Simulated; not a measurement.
# Antifluorite Li2S

Method: PBE0 (plane waves, PAW).

Run with plane-wave cutoff 460 eV, 8×8×8 k mesh, Fermi–Dirac smearing 0.01 eV, scalar-relativistic PAW data made under PBE.

Cell: measured lattice: a = 5.710 Å, b = 5.710 Å, c = 5.710 Å, α = 90.00°, β = 90.00°, γ = 90.00°.

```json
{
  "band_gap": "5.03 eV (on the SCF k mesh) (indirect)",
  "smallest_direct_gap_on_the_k_points_sampled": "5.97 eV"
}
```

Note: cell and atoms aren't relaxed at this level (pressure -0.8 GPa).
